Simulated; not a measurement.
**Input and output of a self-consistent single point for separate ribbons from a (101) cut of Mg(TiS2)2 (cut from a parent of space group no. 1; 14 atoms in the cell) (unnamed code)**

Computed with LDA (PW92), PAW files made with PBE (plane waves; the unnamed code).

This input was run:

Unnamed-code input:
```yaml
# MgTi2S4
crystal:
  lattice:
    - [3.58547000, 0.00000000, 0.00000000]
    - [-0.06542700, 19.38580700, 0.00000000]
    - [0.00000000, 0.00000000, 16.79090000]
  atoms:
    - { symbol: Mg, position: [0.68026600, 0.87379700, 0.43358600] }
    - { symbol: Mg, position: [0.17926700, 0.84138800, 0.61469000] }
    - { symbol: Ti, position: [0.67453600, 0.08920700, 0.35853900], spin: 1.0 }
    - { symbol: Ti, position: [0.17714900, 0.70689200, 0.45675300], spin: 1.0 }
    - { symbol: Ti, position: [0.17353600, 0.05679800, 0.53964300], spin: 1.0 }
    - { symbol: Ti, position: [0.67614900, 0.67448300, 0.63785100], spin: 1.0 }
    - { symbol: S, position: [0.17629700, 0.14301800, 0.43436600] }
    - { symbol: S, position: [0.67636000, 0.65804000, 0.38216500] }
    - { symbol: S, position: [0.67294700, 0.99316100, 0.46156500] }
    - { symbol: S, position: [0.17914700, 0.81803300, 0.35733600] }
    - { symbol: S, position: [0.67529700, 0.11060900, 0.61546400] }
    - { symbol: S, position: [0.17536100, 0.62563100, 0.56326300] }
    - { symbol: S, position: [0.17194700, 0.96075200, 0.64266400] }
    - { symbol: S, position: [0.67814800, 0.78562400, 0.53844000] }
basis:
  ecutwfc: 420.0
kpoints:
  mp_grid: { grid: [6, 1, 1] }
hamiltonian:
  xc: lda
  pseudopotentials: { paw: { folder: ./paw }, kind: paw }
magnetization:
  spin_polarized: true
scf:
  occupations: { method: cold, width: 0.136 }
output:
  forces: true
  eigenvalues: true
  stress: true
```

Log, with long lists cut:

```
WARN dft: RAYON_NUM_THREADS=1 ignored (pool sized by the plan → 1); use --threads N
Pseudopotentials: kind: paw
Pseudopotential: Mg, paw, valence charge 10
Pseudopotential: Ti, paw, valence charge 12
Pseudopotential: S, paw, valence charge 6
Crystal: 14 atoms, lattice volume = 1167.089 Å³
Basis set: ecut = 420 eV, 22645 PW (Γ)
Bands: 74, of which v1, the nominal top of the filled ones, is band 58 counted from 1 (57 counted from 0)
Symmetry: 1 space group operations
Space group: P1 (ITA 1), of the structure as read, at distance tolerance 1.1e-4 Å
Magnetic group: BNS 1.1 (UNI 1), of the structure as read, at distance tolerance 1.1e-4 Å
k-points: 4 of 6 (time reversal used)
PAW frozen core: Mg, regenerated for the run's functional, and the local potential with it
PAW frozen core: Ti, regenerated for the run's functional, and the local potential with it
PAW frozen core: S, regenerated for the run's functional, and the local potential with it
Initial density: superposition of atomic densities (neutral atoms: chi_scale 0, normalization atom)
Starting moments: Σ|m| = 4 μB on 4 of 14 sites
Initial wavefunctions: pseudopotential atomic-orbital guess
Eigensolver: davidson
Functional: x = slater, c = lda
SCF iter   1: F=—  HF=-20576.427294 eV  |F-HF|=—  |Δ(HF+E_count)|=         —  Δρ=1.79e-2 (↑1.79e-2 ↓1.38e-2)  dr2=3.52e1  dr2_m=4.41e-1  M=3.157 μB ∫|m|=3.307 μB  β_m=0.30  ethr=3.10e-3  ⟨swp⟩=8.1  Hψ=2754  notcnv=0
Mixer restart at iter 1: flushing history
all-band conjugate gradients solve this SCF's bands
preconditioner: auto → LDOS
spin=Collinear: LDOS preconditioning applied to the charge; magnetization (m = ρ↑ − ρ↓) channel mixes plain (no charge-response kernel on spin).
SCF iter   2: F=—  HF=-20570.746847 eV  |F-HF|=—  |Δ(HF+E_count)|=    5.68e0  Δρ=1.10e-2 (↑1.10e-2 ↓9.57e-3)  dr2=1.22e1  dr2_m=3.35e-1  M=3.423 μB ∫|m|=3.657 μB  β_m=0.47  ethr=3.10e-3  ⟨swp⟩=3.0  Hψ=1104  notcnv=0  defer=23
SCF iter   3: F=—  HF=-20568.488486 eV  |F-HF|=—  |Δ(HF+E_count)|=    2.26e0  Δρ=5.74e-3 (↑5.74e-3 ↓5.30e-3)  dr2=2.03e0  dr2_m=1.52e-1  M=3.731 μB ∫|m|=4.153 μB  β_m=0.61  ethr=3.10e-3  ⟨swp⟩=3.5  Hψ=1024  notcnv=0  defer=34
   [... lines left out ...]
iter 32 met the thresholds in force, and the SCF goes on: an eigenvalue changes by 6.72 meV, over its tolerance of 1.00 meV (output.eigenvalues, Limitations)
SCF iter  32: F=-20568.368367 eV  HF=-20568.368367 eV  |F-HF|=6.82e-9  |Δ(HF+E_count)|=  3.60e-10  S|Δr|=    0.00e0  Δρ=3.20e-7 (↑3.20e-7 ↓6.51e-8)  dr2=7.24e-9  dr2_m=2.40e-10  M=4.232 μB ∫|m|=4.632 μB  β_m=1.00  ethr=3.19e-12  ⟨swp⟩=1.0  Hψ=1358  [...]
iter 33 met the thresholds in force, and the SCF goes on: an eigenvalue changes by 1.65 meV, over its tolerance of 1.00 meV (output.eigenvalues, Limitations)
SCF iter  33: F=-20568.368367 eV  HF=-20568.368367 eV  |F-HF|=2.76e-10  |Δ(HF+E_count)|=  3.09e-10  S|Δr|=    0.00e0  Δρ=7.89e-8 (↑7.89e-8 ↓4.30e-8)  dr2=4.17e-10  dr2_m=1.80e-11  M=4.232 μB ∫|m|=4.632 μB  β_m=1.00  ethr=3.19e-12  ⟨swp⟩=1.0  Hψ=1208 [...]
SCF iter  34: F=-20568.368367 eV  HF=-20568.368367 eV  |F-HF|=1.60e-10  |Δ(HF+E_count)|=  1.46e-11  S|Δr|=    0.00e0  Δρ=3.94e-8 (↑3.94e-8 ↓3.67e-8)  dr2=1.41e-10  dr2_m=4.73e-12  M=4.232 μB ∫|m|=4.632 μB  ethr=1.00e-12  ⟨swp⟩=1.0  Hψ=1241  notcnv=0
SCF 1 converged in 34 iterations: F = -20568.368367 eV  dr2 = 1.41e-10
Stability not checked (fill_not_monotonic)
SCF converged after 34 iterations
an eigenvalue changed by more than its tolerance at an iteration that met the thresholds in force, so the SCF went on 7 times, its first undamped step at …
Magnetization: 4.2321 μB (60.1160 up, 55.8840 down)
Absolute magnetization: 4.6307 μB (∫|ρ↑−ρ↓|, with the PAW one-centre terms)
Spin contamination: 0.0846 ħ² per cell (⟨S²⟩ above its minimum at these occupations)
Per-site moments (μB) at R_I (Å): [(0.0019643287287568383, 0.9740862405587444), (0.014985697489511042, 0.9740793727733312), (1.1161104023025181, 1.0030742660061942), (0.13850475965230552, 0.9829246597216811), (0.06976904449183019, [...]
Free energy (F): -20568.368367 eV
Harris-Foulkes:  -20568.368367 eV  (|F-HF|=1.60e-10)
Internal energy: -20568.373715 eV  (E = F + TS)
E sigma→0 (E₀):  -20568.370150 eV
Entropy (-TS):   0.005348 eV (0.382 meV/atom)
Fermi energy:    -1.945763 eV
Step filling:    the computed levels leave a gap of 0.0078 eV = 0.1 smearing widths
--- Per-component energies (eV) ---
  E_band       = -2641.294929
  E_kinetic    = 2088.121516
  E_local      = -47150.997024  (includes V_loc(G=0)·N_el)
  E_nonlocal   = 936.752079
  E_hartree    = 21822.151304
  E_xc         = -1204.740282
  E_vxc        = -1293.902127  (∫ρ·V_xc dr)
  E_paw        = -9148.228563  (= ΣΔE_a)
  E_vpaw       = -865.570228  (= ΣTr[D̂ρ^β])
  E_aug_tail   = -0.000599  (compensation charges beyond the density's cutoff)
  E_ewald      = 12085.737511
  E_core_change = 2.830343  (= ΣΔE_core)
  E_smearing   = 0.005348  (= −TS)
  E_closure    = 0.000000  (closes the sum)
  Σ components = -20568.368367   (vs F -20568.368367, Δ=0.00e0)
   [... lines left out ...]
  max |Σ_I F_I| component: 2.96e-4 eV/Å
--- Stress (GPa, compression-positive) ---
       -2.367743       0.002873       0.001537
        0.002873      -1.886591      -0.039018
        0.001537      -0.039018      -2.203483
  P = ⅓ Tr σ = -2.1526 GPa (-21.526 kbar)
  The stress holds the Pulay correction. Without it, at fixed plane waves, as pw.x and ABINIT print it: P = -2.1596 GPa
--- Band table (eV; the first three rows and the last of 8) ---
  k-point 0 ↑: bands = ["-77.7722", "-76.6690", "-59.5051", "-59.4500", "-59.3992", "-59.0419", "-45.2515", "-45.2086", "-45.1342", "-44.1449", "-44.0772", "-44.0702", "-36.1549", "-36.1311", "-36.0510", "-36.0074", "-35.9976", "-35.9687", [...]
  k-point 1 ↑: bands = ["-77.7721", "-76.6690", "-59.5044", "-59.4492", "-59.3985", "-59.0411", "-45.2514", "-45.2098", "-45.1341", "-44.1448", "-44.0784", "-44.0700", "-36.1525", "-36.1306", "-36.0499", "-36.0203", "-36.0128", "-35.9644", [...]
  k-point 2 ↑: bands = ["-77.7720", "-76.6689", "-59.5028", "-59.4477", "-59.3969", "-59.0395", "-45.2512", "-45.2122", "-45.1338", "-44.1446", "-44.0808", "-44.0698", "-36.1474", "-36.1300", "-36.0478", "-36.0453", "-36.0416", "-35.9649", [...]
  k-point 3 ↓: bands = ["-77.7636", "-76.6679", "-59.3549", "-58.9662", "-58.2448", "-58.1355", "-45.2358", "-45.2063", "-45.1247", "-44.1440", "-44.0809", "-44.0680", "-36.0027", "-35.9095", "-35.7918", "-35.5643", "-35.5023", "-35.4495", [...]
```

The run converged in 34 iterations.

The starting cell comes from a database of computed structures (which also holds hypothetical and non-ambient phases and stackings), without a prior relaxation at this level. The cut from that crystal is no continuous slab: its atoms form ribbons that run along the first lattice vector, with empty space between them along the other two. Their surfaces are unrelaxed. The magnetic order is the one reached from the typed start; others were not searched systematically. The two faces of this cut differ, and no dipole correction was used. Forces in this geometry exceed 1 eV/Å.

These are the values that this program gave, and no reference: magnetic slabs can end in a higher state.

Cost on one core of a shared machine: roughly 3 min.
